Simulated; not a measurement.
Consider this model of amorphous Hf18O30N4.

```yaml
crystal:
  lattice:
    - [8.82117, 0.30563, -0.02890]
    - [0.30563, 8.67271, 0.09586]
    - [-0.02890, 0.09586, 8.53213]
  atoms:
    - { symbol: Hf, position: [0.46184, 0.18995, 0.35818] }
    - { symbol: Hf, position: [0.18247, 0.46076, 0.60815] }
    - { symbol: Hf, position: [0.85911, 0.21599, 0.50423] }
    - { symbol: Hf, position: [0.74638, 0.81713, 0.87993] }
    - { symbol: Hf, position: [0.06877, 0.15684, 0.83043] }
    - { symbol: Hf, position: [0.75096, 0.18906, 0.12904] }
    - { symbol: Hf, position: [0.61501, 0.82340, 0.32027] }
    - { symbol: Hf, position: [0.58403, 0.12689, 0.73129] }
    - { symbol: Hf, position: [0.86035, 0.46832, 0.80608] }
    - { symbol: Hf, position: [0.89860, 0.56320, 0.26986] }
    - { symbol: Hf, position: [0.55897, 0.49506, 0.60421] }
    - { symbol: Hf, position: [0.11313, 0.66556, 0.95344] }
    - { symbol: Hf, position: [0.97779, 0.81860, 0.56021] }
    - { symbol: Hf, position: [0.33023, 0.86022, 0.61335] }
    - { symbol: Hf, position: [0.40652, 0.94763, 0.01807] }
    - { symbol: Hf, position: [0.13418, 0.01100, 0.24958] }
    - { symbol: Hf, position: [0.26552, 0.35544, 0.06972] }
    - { symbol: Hf, position: [0.56786, 0.52552, 0.05446] }
    - { symbol: O, position: [0.25587, 0.65792, 0.71596] }
    - { symbol: O, position: [0.22470, 0.21705, 0.26628] }
    - { symbol: O, position: [0.57892, 0.78414, 0.07852] }
    - { symbol: O, position: [0.82881, 0.76885, 0.38972] }
    - { symbol: O, position: [0.89410, 0.73158, 0.06888] }
    - { symbol: O, position: [0.97923, 0.10394, 0.06093] }
    - { symbol: O, position: [0.65572, 0.57865, 0.26968] }
    - { symbol: O, position: [0.48387, 0.90131, 0.80077] }
    - { symbol: O, position: [0.76787, 0.95585, 0.67162] }
    - { symbol: O, position: [0.62389, 0.25928, 0.52774] }
    - { symbol: O, position: [0.50932, 0.73042, 0.51348] }
    - { symbol: O, position: [0.09714, 0.51618, 0.14960] }
    - { symbol: O, position: [0.84424, 0.22318, 0.76761] }
    - { symbol: O, position: [0.87032, 0.32801, 0.30113] }
    - { symbol: O, position: [0.04408, 0.58488, 0.46687] }
    - { symbol: O, position: [0.20278, 0.86007, 0.05603] }
    - { symbol: O, position: [0.07477, 0.26116, 0.59296] }
    - { symbol: O, position: [0.18630, 0.84333, 0.42906] }
    - { symbol: O, position: [0.39711, 0.97147, 0.25994] }
    - { symbol: O, position: [0.52334, 0.35277, 0.79343] }
    - { symbol: O, position: [0.37355, 0.41503, 0.48837] }
    - { symbol: O, position: [0.65330, 0.05402, 0.96037] }
    - { symbol: O, position: [0.12296, 0.95547, 0.72001] }
    - { symbol: O, position: [0.64775, 0.61637, 0.82394] }
    - { symbol: O, position: [0.78647, 0.46969, 0.58016] }
    - { symbol: O, position: [0.97006, 0.03065, 0.41225] }
    - { symbol: O, position: [0.28830, 0.14907, 0.94184] }
    - { symbol: O, position: [0.34302, 0.56744, 0.00946] }
    - { symbol: O, position: [0.40812, 0.07871, 0.57482] }
    - { symbol: O, position: [0.78251, 0.41466, 0.02438] }
    - { symbol: N, position: [0.50488, 0.31396, 0.14868] }
    - { symbol: N, position: [0.10236, 0.40856, 0.85897] }
    - { symbol: N, position: [0.67136, 0.06041, 0.30701] }
    - { symbol: N, position: [0.93893, 0.69623, 0.77419] }
```

Methods: PBE, scalar-relativistic without spin-orbit coupling; r2SCAN, scalar-relativistic without spin-orbit coupling. Neutral PBE cell, which sets pressure and energy: sampling: a 2×2×2 Γ-centred mesh; Fermi-Dirac width 0.02 eV; no spin polarisation.

Preparation: random packing, a CHGNet melt and quench, and a DFT relaxation. O and N atoms were pushed apart during the dynamics, to hinder bonds among them. The hot cell started wider than the set density and was brought back towards it in steps. It is the lowest in DFT energy of 4 quenches. It is a model cell: composition and starting density were chosen by hand, and all elements were melted together. No dispersion term was used. The simulated quench is rapid and tends to freeze in more defects than a deposited or slowly cooled glass has. Values belong to this one cell and scatter from quench to quench. Volume and shape were free in the relaxation.

Q: Give the pressure and the spacing of the highest filled and lowest empty levels.

A: 
| Quantity | Result |
|---|---|
| Pressure on a 2×2×2 Γ-centred mesh | -0.02 GPa |
| Largest force and stress component on that mesh (the relaxation ran on one k-point at (1/4, 1/4, 1/4)) | 0.03 eV/Å and 0.0 GPa |
| Level gap on a 2×2×2 Γ-centred mesh (PBE) | 2.95 eV |
| Level gap at the zone centre (PBE) | 3.12 eV |
| Level gap at the zone centre (r2SCAN) | 3.48 eV |
| Distance between the nearest levels spread over more than a fifth of the atoms or a third of the atoms of their main element (six at least) (PBE, zone centre) | 3.55 eV |

Q: At PBE and the zone centre, how localised are the states just below and above the Fermi level (participation number: the atoms over which a state spreads)?

A: The highest filled state is spread over 4.0 atoms' worth, largest on N51, with weights by element (charge in smoothed Voronoi cells) N 0.56, O 0.31, Hf 0.13. The lowest empty state is spread over 20.1 atoms' worth, largest on Hf9, with weights by element (charge in smoothed Voronoi cells) Hf 0.60, O 0.32, N 0.08.

At PBE the levels at the filled edge of the gap are localised (band-tail or defect states), and the nearest spread-out levels lie 3.6 eV apart at the zone centre.

Bonds are counted up to Hf-Hf 3.34 Å, Hf-O 2.60 Å, Hf-N 2.71 Å, O-O 1.58 Å, O-N 1.64 Å, N-N 1.70 Å. Two cations that share two anions don't count as bonded, nor two that share one unless they lie closer than Hf-Hf 3.25 Å.
